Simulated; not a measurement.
Starting structure for H on the 1x1 (10-10) surface of wurtzite ZnO (cut with top plane O + Zn), one in a 2x1 cell, started at the site 'top O'.

```xyz
33
Lattice="6.5590 0.0000 0.0000 0.0000 5.2938 0.0000 0.0000 0.0000 28.5000" Properties=species:S:1:pos:R:3 pbc="T T T"
O      1.6397     1.9980     9.5337
O      4.9192     1.9980     9.5337
Zn     1.6397     5.4592     9.8703
Zn     4.9192     5.4592     9.8703
O      0.0000     4.6170    10.4747
O      3.2795     4.6170    10.4747
Zn     0.0000     2.6193    10.3425
Zn     3.2795     2.6193    10.3425
O      0.0000     1.9680    12.3364
O      3.2795     1.9680    12.3364
Zn     0.0000     5.2726    12.4339
Zn     3.2795     5.2726    12.4339
O      1.6397     4.6064    13.3227
O      4.9192     4.6064    13.3227
Zn     1.6397     2.5965    13.2567
Zn     4.9192     2.5965    13.2567
O      1.6397     1.9595    15.1773
O      4.9192     1.9595    15.1773
Zn     1.6397     5.2434    15.2433
Zn     4.9192     5.2434    15.2433
O      0.0000     4.6149    16.1636
O      3.2795     4.6149    16.1636
Zn     0.0000     2.6257    16.0661
Zn     3.2795     2.6257    16.0661
O      0.0000     1.9701    18.0253
O      3.2795     1.9701    18.0253
Zn     0.0000     5.2662    18.1575
Zn     3.2795     5.2662    18.1575
O      1.6397     4.6449    18.9663
O      4.9192     4.6449    18.9663
Zn     1.6397     2.8123    18.6297
Zn     4.9192     2.8123    18.6297
H      1.6397     4.6449    19.9463
```

Computed with PBE (plane waves to 420 eV, PAW).

Model: 33-atom slab, 9.4 Å thick at the start under the adsorbate (thin: gaps and levels are the slab's own), 3x4x1 mesh, Fermi-Dirac 0.01 eV, dipole correction, 16 atoms held, the rest relaxed; symmetry of the start imposed; spin-polarised, no spin-orbit, no U, no dispersion correction. Held atoms (counted from 1): 1, 2, 3, 4, 5, 6, 7, 8, 9, 10, 11, 12, 13, 14, 15, 16.

Problem. Which atoms move most when this structure relaxes, how far, and what energy is gained?

Solution. the energy falls by 0.61 eV. At the end it is bonded to O. In PBE it is, or lies within 0.03 eV of, the lowest of the starts that converged. Moves over a fifth of the largest (Å, atoms counted from 1):

| atom | Δx | Δy | Δz |
|---|---|---|---|
| H33 | 0.00 | 0.26 | 0.04 |
| Zn31 | 0.00 | -0.16 | 0.14 |
| Zn27 | -0.12 | 0.04 | -0.08 |
| Zn28 | 0.12 | 0.04 | -0.08 |
| O30 | 0.00 | 0.03 | 0.14 |
| Zn32 | 0.00 | 0.02 | 0.13 |
| O29 | 0.00 | 0.01 | 0.07 |
| O25 | -0.02 | 0.02 | 0.04 |
| O26 | 0.02 | 0.02 | 0.04 |

Path of the relaxation:

```csv
step,E − E_final (eV)
1,0.608
2,0.275
3,0.020
4,0.002
5,0.000
6,0.000
```
